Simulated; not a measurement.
System: antifluorite Li2S. Method: r²SCAN (plane waves, PAW).

Numerical settings: plane-wave cutoff 600 eV, 10×10×10 k mesh, scalar-relativistic PAW data made under PBE.

The cell has the measured lattice: a = 5.710 Å, b = 5.710 Å, c = 5.710 Å, α = 90.00°, β = 90.00°, γ = 90.00°.

Question: Give the computed Poisson ratio, Voigt–Reuss–Hill bulk modulus, elastic constant C11, elastic constant C12 and elastic constant C44.

Answer: 
- Poisson ratio = 0.169
- Voigt–Reuss–Hill bulk modulus = 40.7 GPa
- elastic constant C11 = 86.2 GPa
- elastic constant C12 = 18.0 GPa
- elastic constant C44 = 35.0 GPa

Note: the cell isn't this level's own, so it is under some stress, which shifts stiffness and frequencies.

Elastic constants are with the ions relaxed.

Computed values are for the static lattice.

Cost on a shared machine: very roughly 4 core-minutes.
